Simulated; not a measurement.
Step 1 of the relaxation of O on the N site (broken-bond start) in zinc-blende AlN, charge +1: positions (Å) and forces (eV/Å). All values below come from PBE, PAW (plane waves to 420 eV). 2×2×2 shifted k-points, no spin polarisation. The relaxation began from the geometry relaxed at the charge before, with small random moves. Other starts of this defect can end lower.

```
64
Lattice="8.8062 0.0000 0.0000 0.0000 0.0000 -8.8062 0.0000 8.8062 0.0000" Properties=species:S:1:pos:R:3:forces:R:3 pbc="T T T"
Al     0.0178    -0.0237     0.0149   -0.2549    0.5421   -0.1413
Al    -0.0142     2.1379    -2.2456   -0.5534    1.2092    0.4342
Al     2.2753     2.1332     0.0629   -0.4672    1.2143    0.1602
Al     2.1937     0.0265    -2.2210    0.1668   -0.6413    0.3694
O      1.1211     3.3379    -1.0693    0.0099   -0.2580   -0.4446
N      1.0796     1.1139    -3.2848    0.6556   -0.1269   -0.2277
N      3.2699     1.1095    -1.0913    0.6310   -0.0415   -0.4430
N      3.2985     3.3266    -3.3167   -0.2276   -0.4587    0.8130
Al    -0.0615     4.4462     0.0331    0.9160    0.0352    0.3000
Al     0.0154     6.6479    -2.1867   -0.1441   -0.3516   -0.1521
Al     2.2265     6.6403    -0.0114   -0.6322   -0.2573    0.4645
Al     2.2421     4.4851    -2.2200   -0.1028   -0.6349   -0.3891
N      1.1092     7.7190    -1.0972    0.2269    0.1976   -0.1804
N      1.0835     5.5156    -3.3131    0.5797    0.3152    0.8648
N      3.2920     5.5355    -1.1055    0.2115   -0.2406    0.2940
N      3.3123     7.7144    -3.2975   -0.1948    0.1530    0.1478
Al     0.0069     0.0120    -4.3903   -0.1675   -0.4162   -0.4372
Al    -0.0092     2.1917    -6.5657    0.3925    0.8200   -0.6812
Al     2.1871     2.1864    -4.3964    0.2377    0.8023   -0.3564
Al     2.2181     0.0094    -6.6027   -0.3211    0.0012    0.1222
N      1.1091     3.3146    -5.5009   -0.0582   -0.0589    0.2438
N      1.0927     1.1336    -7.7362    0.1186   -0.4588    0.6483
N      3.3065     1.1142    -5.4926   -0.0923   -0.1623   -0.0348
N      3.2877     3.3420    -7.6846    0.2600   -0.3626   -0.4521
Al     0.0248     4.4414    -4.3766   -0.3209   -0.5569   -1.0271
Al     0.0069     6.6101    -6.6018   -0.0709    0.1205    0.2339
Al     2.2160     6.6112    -4.3961   -0.1025    0.2526   -0.2371
Al     2.2136     4.4527    -6.5821   -0.5592   -0.6189   -0.0984
N      1.1077     7.7207    -5.4959    0.1012    0.0651    0.0078
N      1.0798     5.5082    -7.6991    0.6688    0.1761   -0.4563
N      3.3055     5.5136    -5.4940    0.2260    0.2686    0.0926
N      3.3089     7.7195    -7.7030    0.0563    0.0203   -0.0220
Al     4.4055     0.0155     0.0119    0.2514   -0.2897   -0.0992
Al     4.4309     2.1751    -2.2034   -0.4108    0.9547    0.1868
Al     6.5780     2.2098     0.0071    0.6767    0.4069    0.0660
Al     6.6198     0.0188    -2.2026    0.0163   -0.2119    0.3339
N      5.5136     3.3117    -1.0876   -0.2949    0.2220   -0.3114
N      5.5174     1.1091    -3.2934    0.0462   -0.1100   -0.0589
N      7.7380     1.1521    -1.0837   -0.2487   -0.6645   -0.0202
N      7.7321     3.3228    -3.3208    0.1896   -0.3265    0.6725
Al     4.4112     4.4532     0.0263   -0.0234   -0.7140   -0.3868
Al     4.4104     6.6110    -2.1961    0.2409    0.3130   -0.1100
Al     6.6176     6.6074     0.0124   -0.0366    0.1868   -0.0374
Al     6.6196     4.4163    -2.2346    0.0059   -0.1242    0.7724
N      5.5115     7.7112    -1.0919    0.0514    0.1886   -0.0230
N      5.5109     5.5096    -3.2896   -0.0205    0.1692   -0.0503
N      7.7532     5.5180    -1.0812   -0.6529   -0.0016   -0.7582
N      7.7191     7.7185    -3.2971   -0.0593    0.1268    0.1529
Al     4.4032     0.0163    -4.3899    0.2399   -0.2875   -0.3096
Al     4.4048     2.2018    -6.5997    0.1039    0.5296    0.3131
Al     6.6220     2.2038    -4.3886   -0.2307    0.2982   -0.4093
Al     6.6142     0.0140    -6.5984   -0.0253   -0.2724    0.0910
N      5.5113     3.3160    -5.4920    0.0976   -0.1879   -0.0797
N      5.5131     1.1178    -7.6968   -0.2340   -0.1663   -0.0506
N      7.7218     1.1115    -5.4950   -0.2666   -0.2189    0.1899
N      7.7301     3.3403    -7.7204   -0.4869   -0.9104    0.3677
Al     4.4128     4.4176    -4.3904    0.0604   -0.1005   -0.3417
Al     4.4072     6.6085    -6.6060    0.1427    0.2076    0.3382
Al     6.6144     6.6140    -4.3910   -0.0119    0.0031   -0.2660
Al     6.6205     4.4174    -6.6024   -0.0439   -0.1142    0.2859
N      5.5122     7.7109    -5.4956   -0.0869    0.1716   -0.0129
N      5.5123     5.5126    -7.6938    0.0383    0.2009   -0.0853
N      7.7166     5.5149    -5.5011   -0.0400    0.0785    0.2078
N      7.7199     7.7119    -7.6999   -0.1771    0.0951    0.0168
```

The cell's energy here lies 0.46 eV above the relaxed end, reached after 4 steps.
